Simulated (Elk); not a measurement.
Input and output of a self-consistent single point for TiCo (Pm-3m, 2 atoms in the cell) (Elk).

Level of theory: PBE, all-electron FP-LAPW, Elk's shipped species files, APW+lo basis with extra local orbitals (Elk).

The change in words: lattice scaled by 0.98. Reference geometry:
```yaml
crystal:
  lattice:
    - [2.95505, 0.00000, 0.00000]
    - [0.00000, 2.95505, 0.00000]
    - [0.00000, 0.00000, 2.95505]
  atoms:
    - { symbol: Ti, position: [0.00000, 0.00000, 0.00000], spin: 1.0 }
    - { symbol: Co, position: [0.50000, 0.50000, 0.50000], spin: 3.0 }
```
(The spins are starting values, not results.)

Reference input (self-consistent single point, DFT, PBE, all-electron FP-LAPW, Elk's shipped species files, APW+lo basis with extra local orbitals): xctype = 20; spinpol = true; rgkmax = 7.5; stype = 0; swidth = 0.00367493 Ha; ngridk = 8 8 8; reducebf = 0.7; tforce = true; gmaxvr = 18 1/bohr; lmaxapw = 10; lmaxo = 8; nxlo = 2. This run's input differs from it in these lines:

```diff
@@ -58,5 +58,5 @@
 avec
-    5.5842427435    0.0000000000    0.0000000000
-    0.0000000000    5.5842427435    0.0000000000
-    0.0000000000    0.0000000000    5.5842427435
+    5.4725580398    0.0000000000    0.0000000000
+    0.0000000000    5.4725580398    0.0000000000
+    0.0000000000    0.0000000000    5.4725580398
```

Log, with long lists cut:

```
│ Self-consistent loop started │
│ Loop number : 1 │
 total energy                :     -2253.25263488
 total moment                :    1.239008734
│ Loop number : 2 │
 total energy                :     -2252.72624866
 total moment                :    1.255861679
RMS change in Kohn-Sham potential (target) :    5.736535425     (  0.1000000000E-05)
Absolute change in total energy (target)   :   0.5263862187     (  0.1000000000E-03)
│ Loop number : 3 │
 total energy                :     -2285.87791569
 total moment                :   0.4468010178
RMS change in Kohn-Sham potential (target) :    4.884527299     (  0.1000000000E-05)
   [... lines left out ...]
│ Loop number : 98 │
 total energy                :     -2246.71588862
 total moment                :  -0.6696761621E-01
RMS change in Kohn-Sham potential (target) :   0.1587984639E-01 (  0.1000000000E-05)
Absolute change in total energy (target)   :   0.9548700865     (  0.1000000000E-03)
│ Loop number : 99 │
 total energy                :     -2247.16542320
 total moment                :  -0.1407232872
RMS change in Kohn-Sham potential (target) :   0.4807361301E-02 (  0.1000000000E-05)
Absolute change in total energy (target)   :   0.2108170580     (  0.1000000000E-03)
│ Loop number : 100 │
Reached self-consistent loops maximum

Energies :
 Fermi                       :     0.399839934408
 xc effective B-field        :    -0.375057265808E-03
 external B-field            :      0.00000000000
 total energy                :     -2247.24237012
 (external B-field energy excluded from total)

Density of states at Fermi energy :    58.56383055
 (states/Hartree/unit cell)

   [... lines left out ...]
Estimated indirect band gap :   0.1536676130E-02
Estimated direct band gap   :   0.3340760932E-02
   [... lines left out ...]
 muffin-tins
  species :    1 (Ti)
   atom    1                 :  -0.1768044737E-01
  species :    2 (Co)
   atom    1                 :  -0.1090020916
 total in muffin-tins        :  -0.1266825390
 total moment                :  -0.1254182340

│ Self-consistent loop stopped │

Forces :
 species :    1 (Ti)
  atom :    1
   Hellmann-Feynman          :     0.00000000    0.00000000    0.00000000
   IBS                       :    -0.00000000    0.00000000    0.00000000
   total force               :    -0.00000000    0.00000000    0.00000000
   total magnitude           :     0.00000000
 species :    2 (Co)
  atom :    1
   Hellmann-Feynman          :    -0.00000000    0.00000000    0.00000000
   IBS                       :     0.00000000    0.00000000    0.00000000
   total force               :     0.00000000    0.00000000    0.00000000
   total magnitude           :     0.00000000
```

The run ended unconverged after 100 iterations, so its last energy and moments are not results. The printed band gaps are level spacings on the 8 × 8 × 8 k-mesh, not real gaps: TiCo is a metal, with a finite density of states at the Fermi energy.

The starting cell comes from a database of computed structures (which also holds hypothetical and non-ambient phases and stackings), without a prior relaxation at this level. Its lattice was rescaled by a random factor within 2.5 % of one. For this run, on top of that: lattice scaled by 0.98. Values depend on the basis (sphere radii, cutoffs, local orbitals), which need not be converged.

Cost on one core of a shared machine: roughly 6 min.
